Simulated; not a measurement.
Take ZrN in the rock salt structure (space group Fm-3m, No. 225; a = 4.552 Å) as the base. Axes: x, y, z lie along the cube axes.

Computed with PBEsol/PAW, spin-orbit coupling left out.

Before the change:

* **Pressure**: 0.0 GPa
* **Shortest interatomic distance**: 2.276 Å

Now apply this change: the cell is stretched by 0.51 % along x with no lateral relaxation; the atoms relax in the strained cell.

Task: Predict the new pressure.

Result: The pressure (mean of the normal stresses, compression positive) goes from zero to -1.3 GPa.

Task: How does this affect the energy relative to the base?

Result: The energy increases by 0.5 meV/atom.

Without a gap, meshes like the base's 18×18×18 leave anisotropic stresses uncertain by several tenths of a GPa, and small strain energies with them. No phonon test of stability was made. The final runs are not spin-polarised. An odd electron count without spin: ZrN.
